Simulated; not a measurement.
A run: KTaO3 with a change (biaxial strain −2.40 %, plane normal [001], relaxed out of plane); LDA, PAW, 420 eV (without spin-orbit coupling).

Input:

Input:
```yaml
crystal:
  lattice:
    - [3.8571473672, 0, 0]
    - [0, 3.8571473672, 0]
    - [0, 0, 3.9994191963]
  atoms:
    - { symbol: K, position: [0, 0, 0] }
    - { symbol: Ta, position: [0.5, 0.5, 0.5] }
    - { symbol: O, position: [0.5, 0, 0.5] }
    - { symbol: O, position: [0, 0.5, 0.5] }
    - { symbol: O, position: [0.5, 0.5, 0] }
basis: { ecutwfc: 420, ecutrho_ratio: 4, xc_grid: 2, fft_grid_basis: typed }
kpoints: { mp_grid: { grid: [8, 8, 8] } }
hamiltonian:
  xc: lda
  dispersion: none
  pseudopotentials: { kind: paw }
scf: { occupations: { method: fermi_dirac, width: 0.05 } }
relax: { f_tol: 0.005, max_steps: 50, cell: { stress_tol: 0.01, fix: [a, b, gamma] } }
output: { forces: true, stress: true }
checkpoint: { write: state.ck, write_every: 1000 }
```

Output (explanatory and most iteration lines left out):

```
Relaxation: its limit of steps is 50 (relax.max_steps)
Pseudopotential: K, paw, valence charge 9
Pseudopotential: Ta, paw, valence charge 13
Pseudopotential: O, paw, valence charge 6
Crystal: 5 atoms, lattice volume = 59.502 Å³
Basis set: ecut = 420 eV, 1189 PW (Γ), exchange–correlation on 54×54×54 points (8 copies of the dense FFT grid, shifted against one another)
Bands: 25, of which v1, the nominal top of the filled ones, is band 20 counted from 1 (19 counted from 0)
Symmetry: 16 space group operations
Space group: P4/mmm (ITA 123), of the structure as read, at distance tolerance 3.9e-5 Å
k-points: 75 of 512
Functional: x = slater, c = lda
SCF iter   1: F=—  HF=-12850.943800 eV  |F-HF|=—  |Δ(HF+E_count)|=         —  Δρ=1.97e-2  dr2=2.11e-1  ethr=1.77e-3  ⟨swp⟩=6.5  Hψ=9311  notcnv=0
SCF iter   2: F=—  HF=-12850.895839 eV  |F-HF|=—  |Δ(HF+E_count)|=   4.80e-2  Δρ=6.44e-3  dr2=1.16e-2  ethr=5.29e-4  ⟨swp⟩=2.1  Hψ=3525  notcnv=0  defer=66
SCF 1 converged in 7 iterations: F = -12850.892186 eV  dr2 = 6.98e-8
relax step   1: F+E_penalty+E_count = -12850.89218577 eV  Δ(F+E_penalty+E_count) = +0.000e0 eV  max|allowed force component| = 1.042e-29 eV/Å  Δτ_max = 0.0000 Å  P = +9.248 GPa  Ω = 59.502 Å³  fix = [a, b, gamma]  reactions: a +14.699, b +14.699 GPa  (7 SCF iters, dr2 threshold 1.00e-7 eV, accepted)
[... steps 2 to 4 left out ...]
relax step   5: F+E_penalty+E_count = -12850.89322889 eV  Δ(F+E_penalty+E_count) = -2.824e-5 eV  max|allowed force component| = 6.942e-30 eV/Å  Δτ_max = 0.0000 Å  P = +10.035 GPa  Ω = 59.297 Å³  energy of the carried Pulay correction = +2.744e-5 eV  fix = [a, b, gamma]  reactions: a +15.053, b +15.053 GPa  (4 SCF iters, dr2 threshold 5.41e-9 eV, accepted)
Crystal: 5 atoms, lattice volume = 59.297 Å³
SCF iter   1: F=—  HF=-12850.893202 eV  |F-HF|=—  |Δ(HF+E_count)|=         —  Δρ=1.47e-6  dr2=7.18e-10  ethr=5.89e-9  ⟨swp⟩=4.0  Hψ=15296  notcnv=0
SCF iter   2: F=—  HF=-12850.893202 eV  |F-HF|=—  |Δ(HF+E_count)|=   1.90e-9  Δρ=8.11e-7  dr2=3.38e-10  ethr=1.80e-12  ⟨swp⟩=3.1  Hψ=3470  notcnv=0
SCF 6 converged in 5 iterations: F = -12850.893202 eV  dr2 = 1.28e-12
SCF converged after 5 iterations
Free energy (F): -12850.893202 eV
Internal energy: -12850.893202 eV  (E = F + TS)
E sigma→0 (E₀):  -12850.893202 eV
Fermi energy:    10.484570 eV
--- Forces (eV/Å), atoms counted from 1 ---
  atom   1  K      0.00000000    -0.00000000     0.00000000
  atom   2  Ta     0.00000000    -0.00000000     0.00000000
  atom   3  O      0.00000000     0.00000000     0.00000000
  atom   4  O      0.00000000     0.00000000     0.00000000
  atom   5  O      0.00000000     0.00000000     0.00000000
--- Stress (GPa, compression-positive) ---
       15.052462       0.000000       0.000000
        0.000000      15.052462       0.000000
        0.000000       0.000000      -0.000894
  P = ⅓ Tr σ = 10.0347 GPa (100.347 kbar)
--- Relaxed structure (4 steps of the walk, 4 accepted, 2 SCFs on fresh bases) ---
  cell:  # Å, volume = 59.2967 Å³
    - [3.8571473672, 0.0, 0.0]
    - [0.0, 3.8571473672, 0.0]
    - [0.0, 0.0, 3.985641374388554]
  atoms:
    - { symbol: K, position: [2.931766555702102e-37, 7.253227032125103e-38, 0.0] }
    - { symbol: Ta, position: [0.5, 0.5, 0.5] }
    - { symbol: O, position: [0.5, -2.499010994873369e-38, 0.5] }
    - { symbol: O, position: [-1.700546505486616e-37, 0.5, 0.5] }
    - { symbol: O, position: [0.5, 0.5, 0.0] }
```

With Ta present, leaving out spin-orbit coupling can change the band edges. Symmetry (P4/mmm) holds every atom at its site, so the forces vanish whether or not the structure is stable. A polar shift of Ta against O, which compressive strain can favour, was not tried, and no phonon test of stability was made. The cell was made from KTaO₃ in the cubic perovskite structure (space group Pm-3m, No. 221) by this change: biaxial strain −2.40 %, plane normal [001], relaxed out of plane.
